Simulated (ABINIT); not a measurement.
**Input and output of a self-consistent single point for Cs2O (R-3m, 3 atoms in the cell) (ABINIT)**

Level of theory: PBEsol, norm-conserving pseudopotentials (PseudoDojo nc-sr-04 PBEsol standard) (plane waves; ABINIT 10.0.3).

The input file:

```
# Cs2O, PseudoDojo nc-sr-04 PBEsol standard
pp_dirpath "./"
pseudos "Cs.upf, O.upf"
acell 3*1.0 Angstrom
rprim
         2.0989649933    1.2118380039    6.6979970000
        -2.0989649933    1.2118380039    6.6979970000
        -0.0000000000   -2.4236760078    6.6979970000
natom 3
ntypat 2
znucl 55 8
typat 1 1 2
xred
         0.2578800000    0.2578800000    0.2578800000
         0.7421200000    0.7421200000    0.7421200000
         0.0000000000    0.0000000000    0.0000000000
ecut 1143 eV
ixc -116133
occopt 1
nband 14
kptopt 1
ngkpt 8 8 8
nshiftk 1
shiftk 0 0 0
nstep 50
tolvrs 1.0e-10
diemac 9
prtwf 0
prtden 0
prtvol 1
enunit 2
```

Log, with long lists cut:

```
 Symmetries : space group R-3 m (#166); Bravais hR (rhombohedral)

 -outvars: echo values of preprocessed input variables --------
            acell      1.8897261329E+00  1.8897261329E+00  1.8897261329E+00 Bohr
           diemac      9.00000000E+00
             ecut      4.20044789E+01 Hartree
           enunit           2
              ixc     -116133
         kptrlatt        8    0    0      0    8    0      0    0    8
          kptrlen      6.34635040E+01
            natom           3
            nband          14
            ngfft          80      80      80
             nkpt          65
            nstep          50
             nsym          12
           ntypat           2
            rprim      2.0989649933E+00  1.2118380039E+00  6.6979970000E+00
                      -2.0989649933E+00  1.2118380039E+00  6.6979970000E+00
                      -0.0000000000E+00 -2.4236760078E+00  6.6979970000E+00
          spgroup         166
           tolvrs      1.00000000E-10
            typat      1  1  2
             xred      2.5788000000E-01  2.5788000000E-01  2.5788000000E-01
                       7.4212000000E-01  7.4212000000E-01  7.4212000000E-01
                       0.0000000000E+00  0.0000000000E+00  0.0000000000E+00
            znucl       55.00000    8.00000

== DATASET  1 ==================================================================

 Real(R)+Recip(G) space primitive vectors, cartesian coordinates (Bohr,Bohr^-1):
 R(1)=  3.9664690  2.2900419 12.6573800  G(1)=  0.1260567  0.0727789  0.0263351
 R(2)= -3.9664690  2.2900419 12.6573800  G(2)= -0.1260567  0.0727789  0.0263351
 R(3)=  0.0000000 -4.5800839 12.6573800  G(3)=  0.0000000 -0.1455577  0.0263351
 Unit cell volume ucvol=  6.8983078E+02 bohr^3
 Angles (23,13,12)=  3.42759316E+01  3.42759316E+01  3.42759316E+01 degrees

 getcut: wavevector=  0.0000  0.0000  0.0000  ngfft=  80  80  80
         ecut(hartree)=     42.004   => boxcut(ratio)=   2.03712

12 -116133 3 -1 2384                          pspcod,pspxc,lmax,lloc,mmax
     nproj     2     2     2     2

12 -116133 2 -1 936                           pspcod,pspxc,lmax,lloc,mmax
     nproj     2     2     1     0

   1.21148044E+03                                ecore*ucvol(ha*bohr**3)

 newkpt: prtvol=0 or 1, do not print more k-points.
_setup2: Arith. and geom. avg. npw (full set) are    8969.756    8969.742

--- !BeginCycle
solver: {iscf: 7, nstep: 50, nline: 4, wfoptalg: 0, }
tolerances: {tolvrs: 1.00E-10, }
...

     iter   Etot(hartree)      deltaE(h)  residm     vres2
 ETOT  1  -62.800997231512    -6.280E+01 1.695E-01 1.704E+04
 ETOT  2  -60.971832812182     1.829E+00 1.928E-02 5.987E+04
 ETOT  3  -63.002746341420    -2.031E+00 6.001E-02 8.402E+03
 ETOT  4  -63.244652234866    -2.419E-01 6.080E-03 1.336E+03
 ETOT  5  -63.253665318075    -9.013E-03 1.390E-03 7.318E+02
 ETOT  6  -63.254387643954    -7.223E-04 6.023E-04 6.148E+02
   [... 9 lines left out ...]
 ETOT 16  -63.262521899424    -8.313E-12 2.171E-07 4.589E-07
 ETOT 17  -63.262521899440    -1.629E-11 7.998E-08 1.606E-09
 ETOT 18  -63.262521899438     2.451E-12 5.422E-08 4.170E-10
 ETOT 19  -63.262521899441    -2.821E-12 1.997E-08 2.515E-10
 ETOT 20  -63.262521899440     8.669E-13 1.367E-08 8.186E-12

 At SCF step   20       vres2   =  8.19E-12 < tolvrs=  1.00E-10 =>converged.

 Cartesian components of stress tensor (hartree/bohr^3)
  sigma(1 1)=  3.68844310E-05  sigma(3 2)=  0.00000000E+00
  sigma(2 2)=  3.68844310E-05  sigma(3 1)=  0.00000000E+00
  sigma(3 3)=  2.98630777E-05  sigma(2 1)=  0.00000000E+00

 ----iterations are completed or convergence reached----

 reduced coordinates (array xred) for    3 atoms
       0.257880000000      0.257880000000      0.257880000000
       0.742120000000      0.742120000000      0.742120000000
       0.000000000000      0.000000000000      0.000000000000
 cartesian forces (eV/Angstrom) at end:
    1     -0.00000000000000    -0.00000000000000     0.22268579999975
    2      0.00000000000000     0.00000000000000    -0.22268579999975
    3     -0.00000000000000     0.00000000000000     0.00000000000000
 frms,max,avg= 1.0497509E-01 2.2268580E-01   0.000E+00  0.000E+00  0.000E+00 e/A
 length scales=  1.889726132886  1.889726132886  1.889726132886 bohr
              =  1.000000000000  1.000000000000  1.000000000000 angstroms
 Fermi (or HOMO) energy (hartree) =   0.14278   Average Vxc (hartree)=  -0.30752
 Eigenvalues (hartree) for nkpt=  65  k points:
 kpt#   1, nband= 14, wtk=  0.00195, kpt=  0.0000  0.0000  0.0000 (reduced coord)
  -0.64866   -0.63800   -0.39110   -0.17851   -0.14284   -0.14284   -0.13630   -0.13630
  -0.13542    0.11054    0.12310    0.12310    0.17722    0.27537
 prteigrs : prtvol=0 or 1, do not print more k-points.

 Fermi (or HOMO) energy (eV) =   3.88525   Average Vxc (eV)=  -8.36801
 Eigenvalues (   eV  ) for nkpt=  65  k points:
 kpt#   1, nband= 14, wtk=  0.00195, kpt=  0.0000  0.0000  0.0000 (reduced coord)
 -17.65087  -17.36097  -10.64230   -4.85745   -3.88681   -3.88681   -3.70900   -3.70900
  -3.68500    3.00788    3.34982    3.34982    4.82245    7.49318
 prteigrs : prtvol=0 or 1, do not print more k-points.

--- !EnergyTerms
comment             : Components of total free energy in Hartree
kinetic             :  2.12780056757316E+01
hartree             :  1.44842976865171E+01
xc                  : -1.78632884134123E+01
Ewald energy        : -4.22205990105073E+01
psp_core            :  1.75619945298522E+00
local_psp           : -4.48744102007205E+01
non_local_psp       :  4.17727290996639E+00
total_energy        : -6.32625218994399E+01
total_energy_eV     : -1.72146076735731E+03
band_energy         : -4.45275645711184E+00
...

-Cartesian components of stress tensor (GPa)         [Pressure= -1.0163E+00 GPa]
- sigma(1 1)=  1.08517724E+00  sigma(3 2)=  0.00000000E+00
- sigma(2 2)=  1.08517724E+00  sigma(3 1)=  0.00000000E+00
- sigma(3 3)=  8.78601932E-01  sigma(2 1)=  0.00000000E+00

 Calculation completed.
```

The run converged in 20 iterations.

The starting cell comes from a database of computed structures (which also holds hypothetical and non-ambient phases and stackings), without a prior relaxation at this level.

Cost on one core of a shared machine: roughly 10 min.
